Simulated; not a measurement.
The reference is BeTe in the zinc blende structure (space group F-43m, No. 216; a = 5.6635 Å). Axes: x, y, z lie along the cube axes.

Level of theory: PBE (PAW, spin-orbit coupling left out).

Before the change:

| Quantity | Result |
|---|---|
| Electron mass | 1.9 mₑ along k, 0.26 mₑ across (at X) |
| Valence-band top at Γ | 0.00, 0.00, 0.00 eV |
| Smallest direct gap | 3.64 eV |

The change: tensile biaxial strain of 0.50 % in the plane normal to [001], as in epitaxy on a mismatched substrate; the out-of-plane cell vector and the atoms relax.

Predict the new hole mass.

The hole mass comes out as 0.20 mₑ out of plane, 0.35 mₑ in plane (at Γ).

What happens to the electron mass?

The electron mass goes from 1.9 mₑ along k, 0.26 mₑ across (at X) to 1.8 mₑ along k, 0.26 mₑ across (at X).

How does this affect the valence-band top at Γ?

The valence-band top at Γ (three highest levels, from the VBM) goes from 0.00, 0.00, 0.00 eV to 0.00, -0.05, -0.05 eV.

What does the calculation give for the smallest direct gap after the change?

The smallest direct gap drops by 0.04 eV to 3.60 eV.

With Te present, leaving out spin-orbit coupling can change the band edges. Masses are band curvatures over ±0.01 Å⁻¹ around the edge. Along k means along the line from Γ to the band edge. Whether these cells are dynamically stable was not tested.
